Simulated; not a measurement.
A 16-atom cell of Ga(P,As) started in the zinc blende structure, site fractions P 0.625, As 0.375, short-range order -0.07 among the nearest mixed sites of the first mixed sublattice (0 is random, a negative value favours unlike neighbours), space group P1 at the end. The mixed sublattice has 8 sites.

The mixing enthalpy is taken against the end members in the zinc blende type, relaxed in the same cell and mesh.

Methods: PBE (plane waves to 420 eV, PAW); PBE with spin-orbit coupling (plane waves to 420 eV, PAW). Geometries and values that name no level are of the first. Values not marked SOC have no spin–orbit coupling; PBE gaps are too small against experiment. Its k-point mesh 4×4×4, Fermi–Dirac width 0.01 eV.

```
cell      energy at zero smearing (eV)
--------  ----------------------------
GaP                         -36316.459
GaAs                        -69118.845
Ga8As3P5                    -48617.197
```

Work out the mixing enthalpy per mixed site and the interaction parameter Ω of a regular solution.

With x = 3/8 of the second end member, ΔH = [-48617.197 − 5/8 × (-36316.459) − 3/8 × (-69118.845)] / 8 = 19.6 meV against the separate end members. Ω = ΔH / x(1 − x) = 84 meV.
